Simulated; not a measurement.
A calculation on L1₀ (CuAu-type) CuAu returned lattice constant a 2.896 Å, lattice parameter c 3.533 Å, equilibrium volume per atom 14.81 Å³/atom, formation enthalpy -0.094 eV/atom.

For reference: lattice constant a 2.8 Å (measured, temperature not stated, no zero-point or thermal correction; as tabulated in Nepal et al. (2019), arXiv:1905.09348); lattice parameter c 3.67 Å (measured, temperature not stated, no zero-point or thermal correction; as tabulated in Mehl et al. (2016), arXiv:1607.02532); formation enthalpy -0.093 eV/atom (measured, 320 K, not corrected to a static lattice; as tabulated in Nepal et al. (2019), arXiv:1905.09348).

Question: Which level of theory produced these numbers?
(A) HSE06
(B) PBE-D3(BJ)
(C) r²SCAN
(D) PBE-D4

Answer: A, HSE06

The others give: PBE-D3(BJ) 2.831 Å, 3.578 Å, 14.34 Å³/atom, -0.042 eV/atom; PBE-D4 2.832 Å, 3.604 Å, 14.46 Å³/atom, -0.026 eV/atom; r²SCAN 2.847 Å, 3.586 Å, 14.53 Å³/atom, -0.054 eV/atom.

Unless a cell is named, each level is at its own relaxed cell (HSE06 14.81, PBE-D3(BJ) 14.34, PBE-D4 14.46, r²SCAN 14.53 Å³/atom).

Caveats: hybrids on metals are sensitive to the k mesh and can open a false gap (HSE06). The program's density-functional and Hartree–Fock values are scalar-relativistic unless marked +SOC, with PAW data made under PBE.
